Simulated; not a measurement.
TeO2 (P2₁2₁2₁, No. 19)

Level of theory: r²SCAN-D4 (plane waves, PAW).

Numerical settings: plane-wave cutoff 500 eV, 10×8×6 k mesh (along the axes of the cell as run), gaussian smearing 0.02 eV, scalar-relativistic PAW data made under PBE.

Cell: relaxed at this level.

```
Quantity                                           Value
---------------------------  ---------------------------
equilibrium volume per atom                15.36 Å³/atom
band gap                     3.55 eV (on the SCF k mesh)
```

Spin–orbit coupling is not included.

The computed numbers hold no vibrational or temperature effects.
